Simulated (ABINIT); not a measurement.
## Several settings converged on Ni3Si (P4mm, 4 atoms in the cell)

```
CELL_PARAMETERS angstrom
      3.52755     0.00000     0.00000
      0.00000     3.52755     0.00000
      0.00000     0.00000     3.52755
ATOMIC_POSITIONS crystal
  Si 0.00000 0.00000 0.01417
  Ni 0.00000 0.50000 0.50000
  Ni 0.50000 0.00000 0.50000
  Ni 0.50000 0.50000 0.00000
```

Base method: PBE, norm-conserving pseudopotentials (PseudoDojo nc-sr-05 PBE standard) (plane waves; ABINIT).

Base settings: pseudos = [Si.upf, Ni.upf]; ecut = 1333 eV; ixc = 11; occopt = 7; tsmear = 0.1 eV; ngkpt = 3 3 3; nshiftk = 1; shiftk = 0 0 0; potentials = PseudoDojo nc-sr-05 PBE standard; nband = 37.

The count of work is k-points × plane waves × bands × iterations; it is no time. Core times come from one kind of shared machine, to one figure; runs under 30 s give none.

**The plane-wave cutoff**

The second cell is the first with its lattice scaled by 0.98.

The mesh stays at the base's, so the ladder's end is converged at best in this setting alone.

Only quantities that move along the ladder and can be compared are tabulated.

| ecut | free energy less the last step's (meV/atom) | energy of the compressed cell less the first (meV/atom) | pressure (GPa) | largest difference of a force vector from the last step's (eV/Å) | count of work / last | core time / last (rough) |
|---|---|---|---|---|---|---|
| 463 eV | 90235.97 | -455.25 | -2889.49 | 0.065 | 0.064 | – |
| 544 eV | 49172.78 | -168.57 | -2050.37 | 0.056 | 0.081 | – |
| 599 eV | 32663.85 | -911.95 | -1592.49 | 0.147 | 0.100 | – |
| 735 eV | 9088.60 | 55.29 | -669.36 | 0.010 | 0.14 | – |
| 925 eV | 992.30 | -21.93 | -125.70 | 0.004 | 0.23 | 0.1 |
| 1197 eV | 7.02 | 16.53 | -4.32 | 0.000 | 0.30 | 0.2 |
| 1333 eV | 0.99 | 16.38 | -2.49 | 0.000 | 0.33 | 0.2 |
| 2667 eV | 0.00 | 16.35 | -2.48 | 0.000 | 1.0 | 1 |

Coarsest ecut that holds the energy of the compressed cell less the first within 1 meV/atom of the last step, with all finer ones: 1197 eV, at 0.30 of the last step's count of work and about 0.2 of the last step's time; the step before is off by 38 meV/atom.

Coarsest ecut that holds the forces within 0.005 eV/Å of the last step, with all finer ones: 925 eV, at 0.23 of the last step's count of work and about 0.1 of the last step's time; the step before is off by 0.010 eV/Å.

Coarsest ecut that holds the free energy within 5 meV/atom of the last step, with all finer ones: 1333 eV, at 0.33 of the last step's count of work and about 0.2 of the last step's time; the step before is off by 7.0 meV/atom.

The energy difference between the two cells stays within 1 meV/atom of the last step's from 1197 eV on, the total only from 1333 eV on: much of the error is common to both cells and cancels.

At the lowest cutoff the pressure lies 2890 GPa under the last step's, the usual sign of Pulay stress in an incomplete plane-wave basis.

**The cutoff for other potential files**

Level: DFT, PBE, plane waves, norm-conserving pseudopotentials (PseudoDojo nc-sr-05 PBE stringent).

In this ladder: potentials = PseudoDojo nc-sr-05 PBE stringent.

The second cell is the first with its lattice scaled by 0.98.

The mesh stays at the base's, so the ladder's end is converged at best in this setting alone.

Only quantities that move along the ladder and can be compared are tabulated.

| ecut | free energy less the last step's (meV/atom) | energy of the compressed cell less the first (meV/atom) | pressure (GPa) | largest difference of a force vector from the last step's (eV/Å) | count of work / last | core time / last (rough) |
|---|---|---|---|---|---|---|
| 626 eV | 37325.06 | 244.62 | -1691.94 | 0.114 | 0.097 | – |
| 789 eV | 9694.90 | 126.62 | -695.35 | 0.026 | 0.15 | 0.3 |
| 980 eV | 1290.34 | 21.18 | -154.80 | 0.003 | 0.21 | – |
| 1415 eV | 1.62 | 16.34 | -2.54 | 0.000 | 0.36 | 0.7 |
| 2122 eV | 0.62 | 16.32 | -2.50 | 0.000 | 0.69 | 1 |
| 2830 eV | 0.00 | 16.30 | -2.50 | 0.000 | 1.0 | 1 |

Coarsest ecut that holds the forces within 0.005 eV/Å of the last step, with all finer ones: 980 eV, at 0.21 of the last step's count of work; the step before is off by 0.026 eV/Å.

Coarsest ecut that holds the pressure within 0.05 GPa of the last step, with all finer ones: 1415 eV, at 0.36 of the last step's count of work; the step before is off by 150 GPa.

Coarsest ecut that holds the free energy within 5 meV/atom of the last step, with all finer ones: 1415 eV, at 0.36 of the last step's count of work; the step before is off by 1300 meV/atom.

The energy difference between the two cells stays within 1 meV/atom of the last step's from 1415 eV on, the total only from 2122 eV on: much of the error is common to both cells and cancels.

At the lowest cutoff the pressure lies 1690 GPa under the last step's, the usual sign of Pulay stress in an incomplete plane-wave basis.

On the base run: the starting cell has typed, rounded lattice constants, without a prior relaxation at this level. Its lattice was rescaled by up to half a per cent. One atom was moved a little off its site on purpose. Spin polarisation is off. Without a gap this mesh is coarse (it stands for a supercell whose shortest vector is 11 Å).
